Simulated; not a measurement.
Structure of molten silicon carbide (Si24C40) (periodic cell): The frame is taken from the liquid, at a set temperature of 3500 K (mean kinetic temperature of the stretch 3419 K), run with the CHGNet potential and a short-range wall. The volume is set by the preparation, not predicted. It is a model cell: composition and starting density were chosen by hand, and all elements were melted together. Levels lie close to the Fermi energy in this frame, and no moments were tried. The stretch lasted under a few ps.

```
CELL_PARAMETERS angstrom
      8.78440     0.00000     0.00000
      0.00000     8.78440     0.00000
      0.00000     0.00000     8.78440
ATOMIC_POSITIONS crystal
  Si 0.77991 0.06130 0.94483
  Si 0.22732 0.85386 0.13625
  Si 0.19455 0.04286 0.88773
  Si 0.87079 0.52541 0.83251
  Si 0.73021 0.26199 0.41673
  Si 0.42861 0.59441 0.31298
  Si 0.37009 0.54554 0.04583
  Si 0.66551 0.55320 0.62239
  Si 0.65747 0.77955 0.99879
  Si 0.11626 0.31374 0.92549
  Si 0.43602 0.16281 0.20824
  Si 0.11473 0.10571 0.40034
  Si 0.73806 0.71685 0.32175
  Si 0.45345 0.94001 0.34977
  Si 0.35508 0.08067 0.63871
  Si 0.10647 0.60849 0.90271
  Si 0.22793 0.50672 0.41815
  Si 0.84870 0.81823 0.68614
  Si 0.41810 0.23131 0.46006
  Si 0.99246 0.21105 0.72722
  Si 0.71843 0.25228 0.73122
  Si 0.71296 0.99708 0.25006
  Si 0.73550 0.02153 0.53998
  Si 0.97920 0.57498 0.33434
  C  0.02367 0.94199 0.21896
  C  0.04465 0.96813 0.70237
  C  0.43561 0.37807 0.73375
  C  0.49966 0.82265 0.72141
  C  0.95820 0.07934 0.16145
  C  0.35971 0.52411 0.69995
  C  0.11982 0.64150 0.58769
  C  0.24614 0.74490 0.68112
  C  0.79994 0.89254 0.08275
  C  0.65267 0.24709 0.94629
  C  0.93405 0.20374 0.10166
  C  0.06861 0.39755 0.17448
  C  0.81670 0.42152 0.66696
  C  0.55546 0.76887 0.35582
  C  0.13634 0.34805 0.32646
  C  0.86032 0.40941 0.28415
  C  0.77241 0.70346 0.84170
  C  0.90147 0.77820 0.43516
  C  0.40175 0.92793 0.13989
  C  0.63020 0.76127 0.69436
  C  0.97421 0.86966 0.07977
  C  0.43332 0.92316 0.84747
  C  0.56792 0.13140 0.35448
  C  0.37743 0.84390 0.60075
  C  0.89296 0.14254 0.45436
  C  0.46251 0.84509 0.97664
  C  0.82815 0.05677 0.71245
  C  0.41085 0.31151 0.91944
  C  0.27781 0.64464 0.77365
  C  0.59068 0.45425 0.22725
  C  0.24578 0.19681 0.28075
  C  0.95948 0.67992 0.55134
  C  0.57457 0.49937 0.05975
  C  0.56217 0.33855 0.99183
  C  0.19529 0.43675 0.06354
  C  0.13950 0.04242 0.59072
  C  0.55479 0.31342 0.61588
  C  0.91801 0.37430 0.12611
  C  0.08186 0.81204 0.99029
  C  0.71644 0.44865 0.33639
```

All values below come from PBE, scalar-relativistic without spin-orbit coupling (plane waves to 420 eV, PAW). Sampling: one k-point at (1/4, 1/4, 1/4); Fermi-Dirac width 0.1 eV; no spin polarisation. One k-point is coarse where levels lie close to the Fermi energy, as here: forces can move by some tenths of an eV/Å on a denser mesh.

Q: What static pressure (without the ions' kinetic part) does the frame have on this sampling and cutoff?

A: 12.51 GPa

Q: List the forces that the calculation returns.

A: 
```csv
atom,Fx,Fy,Fz
Si1,-0.75,2.56,-0.31
Si2,-3.73,-1.25,0.60
Si3,0.19,-0.93,-0.83
Si4,1.33,-1.33,1.26
Si5,1.05,0.45,0.51
Si6,2.79,0.67,-1.25
Si7,-0.57,1.33,-0.06
Si8,-2.39,-0.75,-2.09
Si9,-0.13,-3.93,0.01
Si10,0.61,-2.94,-0.94
Si11,-2.39,1.19,-6.47
Si12,-4.02,0.17,-0.27
Si13,1.21,-0.52,-0.06
Si14,-1.37,-2.00,1.98
Si15,-1.61,-3.60,1.85
Si16,0.75,1.26,0.85
Si17,-1.03,1.10,4.37
Si18,2.49,1.31,-0.63
Si19,-0.76,3.15,0.87
Si20,0.77,-1.06,-2.78
Si21,-1.76,0.07,0.93
Si22,2.15,0.13,1.09
Si23,0.12,-2.37,-2.52
Si24,0.78,0.88,-0.11
C25,1.42,1.74,-0.19
C26,1.35,0.06,0.53
C27,-1.14,2.02,1.28
C28,-4.76,4.37,-0.49
C29,2.53,-2.76,4.58
C30,2.67,-3.98,0.68
C31,-0.32,1.36,-1.43
C32,-2.81,9.29,-10.92
C33,0.28,0.16,-1.38
C34,10.07,-11.03,-5.60
C35,-1.49,4.40,-4.10
C36,5.68,2.41,0.46
C37,1.93,0.09,1.15
C38,-1.81,-1.58,0.35
C39,1.07,-2.61,-2.09
C40,0.23,0.63,-1.34
C41,-2.22,1.64,-0.24
C42,-0.15,-0.53,-0.69
C43,3.85,3.04,-1.35
C44,5.08,-4.53,-0.22
C45,-4.72,-0.82,2.16
C46,0.48,-1.01,-1.70
C47,1.88,-0.79,-0.35
C48,-2.03,-0.54,1.66
C49,0.24,0.03,-1.00
C50,0.07,1.50,4.76
C51,0.02,1.81,5.47
C52,0.57,1.54,-3.41
C53,3.04,-10.66,7.29
C54,-1.93,2.22,1.32
C55,0.41,2.41,1.37
C56,2.65,0.26,1.18
C57,1.15,-1.91,1.51
C58,-7.99,8.59,3.20
C59,-2.46,1.71,0.95
C60,-0.76,-0.05,2.16
C61,-3.07,1.50,1.65
C62,-1.41,-2.26,1.05
C63,2.02,-2.98,-2.16
C64,-3.37,1.71,-2.12
```
(forces in eV/Å)
